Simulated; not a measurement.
Consider the energy of one form of Li over another. The value is E(A) − E(B), in meV per atom.

A: Li (R-3m), 3 atoms in the cell; this is a structure built by hand that this text hasn't matched to a measured one, k-point mesh 22×22×22 on the run's own vectors.
```xyz
3
Lattice="-1.5297 2.6495 0.0000 -3.0594 0.0000 0.0000 -1.5297 0.8832 7.5005" Properties=species:S:1:pos:R:3 pbc="T T T"
Li    -3.0594     3.5326     7.5005
Li    -1.5297     0.8832     2.4998
Li    -4.5890     2.6495     5.0007
```

B: Li (bcc, Im-3m), 1 atom in the cell, k-point mesh 24×24×24 on the run's own vectors.
```yaml
crystal:
  lattice:
    - [-1.71965, 1.71965, 1.71965]
    - [1.71965, -1.71965, 1.71965]
    - [1.71965, 1.71965, -1.71965]
  atoms:
    - { symbol: Li, position: [0.00000, 0.00000, 0.00000] }
```

Computed with an electronic-structure code (plane waves, PAW), the program's default PAW set, cutoff 420 eV. The structures are at rest with PBE. Neutral cells; Fermi-Dirac smearing of at most 0.10 eV in the solids, energies taken to zero width. A dispersion term (D3(BJ), or D4 for r2SCAN) was computed beside these levels and is taken off wherever the name lacks it. Nuclei at rest; no vibrational terms.

Question: Estimate the value that PBE returns for this input.

Answer: -1 meV/atom for A less B, too close to call.

The program is a first-principles code.
